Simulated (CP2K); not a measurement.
Worked example: self-consistent single point of Li2O (Fm-3m, 3 atoms in the cell) in CP2K.

Level of theory: PBEsol, GPW, DZVP-MOLOPT-SR-GTH basis, GTH-PBE potentials (GTH_POTENTIALS) run with CP2K.

```
Li2O
1.0
    3.22551     0.00000     0.00000
    1.61276     2.79338     0.00000
    1.61276     0.93113     2.63362
Li O
2 1
Cartesian
  4.83827   2.79338   1.97522
  1.61276   0.93113   0.65841
  0.00000   0.00000   0.00000
```

Reference input (self-consistent single point, DFT PBE, GPW, DZVP-MOLOPT-SR-GTH basis, GTH-PBE potentials (GTH_POTENTIALS)): CUTOFF = 450 Ry; REL_CUTOFF = 50 Ry; SMEAR/METHOD = FERMI_DIRAC; ELECTRONIC_TEMPERATURE = 232.09 K; KPOINTS/SCHEME = MONKHORST-PACK 6 6 6; GAMMA_CENTERED = T; XC_FUNCTIONAL = PBE; Li/BASIS_SET = DZVP-MOLOPT-SR-GTH-q3; Li/POTENTIAL = GTH-PBE-q3; O/BASIS_SET = DZVP-MOLOPT-SR-GTH-q6; O/POTENTIAL = GTH-PBE-q6; METHOD = GPW. This run's input differs from it in these lines:

```diff
@@ -43,3 +43,6 @@
     &XC
-      &XC_FUNCTIONAL PBE
+      &XC_FUNCTIONAL
+        &PBE
+          PARAMETRIZATION PBESOL
+        &END PBE
       &END XC_FUNCTIONAL
```

The program printed (abridged):

```
 SCF WAVEFUNCTION OPTIMIZATION

  Step     Update method      Time    Convergence         Total energy    Change
     1 NoMix/Diag. 0.40E+00      -     0.40991027       -31.2620362486 -3.13E+01
     2 Broy./Diag. 0.40E+00      -     0.33455969       -29.6389316190  1.62E+00
     3 Broy./Diag. 0.40E+00      -     0.06007694       -31.2844985315 -1.65E+00
     4 Broy./Diag. 0.40E+00      -     0.04088892       -30.9219078632  3.63E-01
     5 Broy./Diag. 0.40E+00      -     0.00378775       -30.9354913799 -1.36E-02
     6 Broy./Diag. 0.40E+00      -     0.00363173       -30.9372246221 -1.73E-03
     7 Broy./Diag. 0.40E+00      -     0.00016412       -30.9381539938 -9.29E-04
     8 Broy./Diag. 0.40E+00      -     0.00014252       -30.9383036549 -1.50E-04
     9 Broy./Diag. 0.40E+00      -     0.00000198       -30.9381902313  1.13E-04
    10 Broy./Diag. 0.40E+00      -     0.00000325       -30.9381946927 -4.46E-06
    11 Broy./Diag. 0.40E+00      -     0.00000002       -30.9381927241  1.97E-06
  *** SCF run converged in    11 steps ***

  Overlap energy of the core charge distribution:               0.00000000000039
  Self energy of the core charge distribution:                -54.22047270882339
  Core Hamiltonian energy:                                     12.63036165126789
  Hartree energy:                                              17.82525733718362
  Exchange-correlation energy:                                 -7.17333900371690
  Electronic entropic energy:                                  -0.00000000000000
  Fermi energy:                                                 0.19430639260817

  Total energy:                                               -30.93819272408840
  Total energy (extrapolated to T->0):                        -30.93819272408840

   [... lines left out ...]

 STRESS| Analytical stress tensor [bar]
 STRESS|                        x                   y                   z
 STRESS|      x        1.84852355001E+04   2.60850599015E+01   1.84449216150E+01
 STRESS|      y        2.60850599015E+01   1.84551042080E+04   1.05426026564E+01
 STRESS|      z        1.84449216150E+01   1.05426026564E+01   1.84476373283E+04
 STRESS| 1/3 Trace                                             1.84626590121E+04
```

The run converged in 11 iterations. Against the reference run the pressure goes from 4.29 to 1.85 GPa and the gap on the mesh goes from 5.287 to 5.134 eV.

The starting cell comes from a database of computed structures (which also holds hypothetical and non-ambient phases and stackings), without a prior relaxation at this level. Its lattice was rescaled by a random factor within 2.5 % of one. Values carry the incompleteness of an atom-centred basis. The potentials were made for another functional than the one used.

Cost on one core of a shared machine: roughly 40 s.
